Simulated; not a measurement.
# By hand: formation energy of SiB6 (Pm-3m) from the elements

Subject: the formation energy of SiB6 (Pm-3m) from the elements. Reaction: 6 B (R-3m) + Si (diamond) → SiB6 (Pm-3m). A negative value means that the right-hand side lies lower. The value is per atom of the solid.

SiB6 (Pm-3m), 7 atoms in the cell; this is a structure built by hand that this text hasn't matched to a measured one. Conventional cell: a = b = c = 4.1325 Å, α = β = γ = 90.00°.

Method: PAW, neutral cells at 0 K with nuclei at rest, on structures from PBE. The program runs with its default PAW set. Other levels take these structures. The lattices are those relaxed with PBE, so at other levels the solids can be strained. A dispersion term (D3(BJ), or D4 for r2SCAN) was computed beside these levels and is taken off wherever the name lacks it.

Total energies of the cells in eV, at zero smearing width. They compare only within one column; the weights balance every element.

```tsv
cell	atoms	weight	r2SCAN
SiB6 (Pm-3m)	7	+2	-1574.82985
B (R-3m)	12	−1	-1878.64446
Si (diamond)	2	−1	-1278.13039
```

r2SCAN: 2 × (-1574.82985) − (-1878.64446) − (-1278.13039) = 7.115 eV; dividing by 14 atoms gives 0.51 eV/atom.

What follows from the r2SCAN value: A formula unit of SiB6 has 7 atoms, so it forms with 0.5082 × 7 = 3.557 eV, or 343.2 kJ/mol at 96.485 kJ/mol per eV.
